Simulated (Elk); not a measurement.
Worked example: self-consistent single point of MgSe (Fm-3m, 2 atoms in the cell) in Elk.

Computed with Elk 10.2.4 with PBE, spin-orbit coupling in second variation, all-electron FP-LAPW, Elk's shipped species files, APW+lo basis with extra local orbitals.

```
CELL_PARAMETERS angstrom
      0.00000     2.70256     2.70256
      2.70256     0.00000     2.70256
      2.70256     2.70256     0.00000
ATOMIC_POSITIONS crystal
  Mg 0.00000 0.00000 0.00000
  Se 0.50000 0.50000 0.50000
```

Reference input (self-consistent single point, DFT, PBE, all-electron FP-LAPW, Elk's shipped species files, APW+lo basis with extra local orbitals): xctype = 20; rgkmax = 7.5; stype = 0; swidth = 0.0001 Ha; ngridk = 9 9 9; gmaxvr = 14 1/bohr; nxlo = 2; lorbcnd = true; lmaxi = 2; maxscl = 100. This run's input differs from it in these lines:

```diff
@@ -5,2 +5,5 @@
   20
+
+spinorb
+  .true.
 
@@ -20,2 +23,5 @@
   2
+
+nempty
+  10
```

The program printed (abridged):

```
│ Self-consistent loop started │
│ Loop number : 1 │
 total energy                :     -2637.03227923
 total moment                :  -0.1951627537E-22  0.9009702437E-23  0.1106364549E-22
│ Loop number : 2 │
 total energy                :     -2636.95091026
 total moment                :  -0.2623220548E-23  0.2394559835E-22 -0.1220976732E-24
RMS change in Kohn-Sham potential (target) :   0.4437236590     (  0.1000000000E-05)
Absolute change in total energy (target)   :   0.8136896537E-01 (  0.1000000000E-03)
│ Loop number : 3 │
 total energy                :     -2634.72557966
   [... lines left out ...]
 total energy                :     -2630.77591592
 total moment                :  -0.2930022497E-23  0.2624686093E-22 -0.2120127082E-22
RMS change in Kohn-Sham potential (target) :   0.1409733282E-06 (  0.1000000000E-05)
Absolute change in total energy (target)   :   0.2266268843E-03 (  0.1000000000E-03)
│ Loop number : 14 │
 total energy                :     -2630.77591231
 total moment                :   0.1432650847E-22  0.1184939828E-22  0.7210034602E-23
RMS change in Kohn-Sham potential (target) :   0.4950349624E-07 (  0.1000000000E-05)
Absolute change in total energy (target)   :   0.6026431493E-04 (  0.1000000000E-03)
Convergence targets achieved

│ Loop number : 15 │

Energies :
 Fermi                       :     0.178000646052
 xc effective B-field        :    -0.115084487321E-10
 external B-field            :      0.00000000000
 total energy                :     -2630.77591221
 (external B-field energy excluded from total)

Density of states at Fermi energy :   0.8036377138E-05
 (states/Hartree/unit cell)

Estimated indirect band gap :   0.6137147276E-01
 from k-point      1 to k-point     24
Estimated direct band gap   :   0.9234969604E-01
 at k-point      1

Charges :
 core                        :    20.00000000
 valence                     :    26.00000000
 interstitial                :    2.905133394
 muffin-tins (core leakage)
  species :    1 (Mg)
   atom    1                 :    10.45831792     (  0.6661338148E-15)
   [... lines left out ...]
 muffin-tins
  species :    1 (Mg)
   atom    1                 :   0.2027255000E-24  0.2516660966E-24  0.4375858360E-23
  species :    2 (Se)
   atom    1                 :   0.6145322297E-23 -0.1918886715E-22 -0.7655809296E-23
 total in muffin-tins        :   0.6348047797E-23 -0.1893720105E-22 -0.3279950936E-23
 total moment                :   0.6182005480E-23 -0.1976687028E-22 -0.1791373059E-23

│ Self-consistent loop stopped │
```

The run converged in 15 iterations. The count includes the last loop, which Elk runs after its targets are met. Against the reference run the gap on the mesh goes from 1.808 to 1.670 eV.

The starting cell comes from a database of computed structures (which also holds hypothetical and non-ambient phases and stackings), without a prior relaxation at this level. Its lattice was rescaled by a random factor within 2.5 % of one. Values depend on the basis (sphere radii, cutoffs, local orbitals), which need not be converged.
